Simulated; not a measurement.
The parent structure is As in the A7 type structure (space group R-3m, No. 166; a = 3.761 Å, c = 10.734 Å (hexagonal axes); layered).

Calculations: r2SCAN+rVV10, scalar-relativistic without spin-orbit coupling.

For the base:

| Property | Value |
|---|---|
| Band gap | zero |

Modification: the layers are restacked (two layers a cell, second turned by 180° and shifted by a/√3 the other way, start P6_3/mmc; a/√3 is a third of the long diagonal of a hexagonal layer's cell, and shifts in brackets are in units of the in-plane vectors) and relaxed.

Starting cell:

```yaml
crystal:
  lattice:
    - [-1.88053, -3.25717, 0.00000]
    - [-1.88053, 3.25717, 0.00000]
    - [0.00000, 0.00000, -7.15568]
  atoms:
    - { symbol: As, position: [0.66667, 0.33333, 0.00000] }
    - { symbol: As, position: [0.00000, 0.00000, 0.82200] }
    - { symbol: As, position: [0.00000, 0.00000, 0.50000] }
    - { symbol: As, position: [0.66667, 0.33333, 0.32200] }
```

Task: What happens to the band gap?

Result: The band gap changes from zero to 0.99 eV. In this stacking, atoms of neighbouring layers face each other directly, and the relaxation pushes the layers far apart (c of the two-layer cell grows from 7.16 to 10.89 Å), so the gap is that of weakly coupled layers, not of restacking at fixed spacing.

Task: Predict the new gap character.

Result: The gap character (in this cell's own zone, which can be folded) is indirect, K–Γ (80 % along) → k = (0, 1/3, 0) in the run's primitive reciprocal basis.

Stability against distortions was not tested. k-point labels follow each cell's own Brillouin zone.
